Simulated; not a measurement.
The starting structures come from a database of crystals and need not be the phases stable at ambient conditions.

**Evanescent states of KSnSb (P6_3mc, not sure to be the ambient phase, 6 atoms a cell, 36.8 Å³ an atom) along the normal of (101)**

Computed with PBEsol (plane waves, PAW).

The gap is the functional's own. No spin-orbit coupling. Mid-gap values are interpolated on the energy grid.

Energies count from the highest valence level on the 8×8×8 k-mesh, which misses the true band top: states still conduct at 0.025 eV on this scale. κ is the least over a 8×4 mesh across the current.

| E (eV) | κ (1/Å) | where |
|---|---|---|
| 0.07 | 0.032 | Γ |
| 0.12 | 0.062 | Γ |
| 0.17 | 0.079 | Γ |
| 0.23 | 0.090 | Γ |
| 0.28 | 0.055 | Γ |
| 0.33 | 0.019 | Γ |

Task: How thick must the barrier be to attenuate the transmission by 10^8 when the electrodes' Fermi level lies at 0.17 eV, and what attenuation does that film give at 0.12 eV?

Result: d = 8 ln 10 / (2 × 0.079) = 116.6 Å. At 0.12 eV it gives 8 × 0.062/0.079 = 6.3 decades.
